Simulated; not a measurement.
A worked fit of the energy against the cutoff, with one run withheld: ZrB2 (P6mm, 3 atoms in the cell)

```
CELL_PARAMETERS angstrom
      1.59292    -2.75903     0.00000
      1.59292     2.75903     0.00000
      0.00000     0.00000     3.54765
ATOMIC_POSITIONS crystal
  Zr 0.00000 0.00000 0.01409
  B  0.33333 0.66667 0.50000
  B  0.66667 0.33333 0.50000
```

Method: PBE (plane waves, PAW).

Base settings: basis.ecutwfc = 420 eV; kpoints.mp_grid.grid = 12 12 9; hamiltonian.xc = pbe; hamiltonian.pseudopotentials = {kind: paw} (the program's default PAW files); scf.occupations.method = fermi_dirac; scf.occupations.width = 0.1 eV.

The last step of the ladder, which sets the zero, is basis.ecutwfc = 1010 eV.

The starting cell has typed, rounded lattice constants, without a prior relaxation at this level. Its lattice was rescaled by up to half a per cent. One atom was moved a little off its site on purpose.

An empirical form for the window shown: the miss falls exponentially with the largest wave vector, which goes as √cutoff: ln(ΔF) = a + b·√cutoff.

```
basis.ecutwfc  √cutoff (√eV)  F less the last step's (meV/atom)  ln of it
-------------  -------------  ---------------------------------  --------
190 eV                13.784                            1052.85     6.959
210 eV                14.491                             575.17     6.355
230 eV                15.166                             311.81     5.742
250 eV                15.811                                  ?         ?
295 eV                17.176                              44.96     3.806
```

Fit the line to the 4 rows given and predict the withheld one.

Means: x̄ = 15.154, ȳ = 5.7155. Σ(x − x̄)(y − ȳ) = -5.988 and Σ(x − x̄)² = 6.405, so b = -0.9349 and a = ȳ − b·x̄ = 19.883; ΔF halves for each 0.74 in √cutoff. The largest residual of the fitted rows is 0.038. At x = 15.811 the line gives 5.101, that is 164 meV/atom. The run gave 168.92 meV/atom, a miss of 4.92 meV/atom (3 %). The table is a window of a longer ladder. The rows were chosen because the form fits them, the withheld one included, so this shows the method and is no test of the form.

Left out of this page: 10 runs of the series outside the window shown, repeating another row's setting, or not comparable.

Keys are those of the program.
